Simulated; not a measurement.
For Zr (model structure, started from the diamond type, Fd-3m, No. 227, 2 atoms in the cell), PBE (PAW) gives:

- lattice parameter a: 6.277 Å
- bulk modulus B0: 36.8 GPa
- cohesive energy: 3.79 eV/atom

What does r²SCAN (plane waves, PAW) give for the same quantities?


- lattice constant a: 6.186 Å (shrinks by 1.4 %)
- bulk modulus: 37.0 GPa (is nearly the same)
- cohesive energy: 3.09 eV/atom (falls by 0.70 eV/atom)

Changes are worked out from the printed values.

Unless a cell is named, each level is at its own relaxed cell (PBE 30.91, r²SCAN 29.59 Å³/atom).

Caveats: the bulk modulus is −V dP/dV from two relaxed cells at ±2 % in volume (PBE, r²SCAN). The program's density-functional and Hartree–Fock values are scalar-relativistic unless marked +SOC, with PAW data made under PBE.

A model structure was made by putting elements into a prototype or built by hand; it is no filed structure, need not be a known phase, and can be a saddle point held by its symmetry.
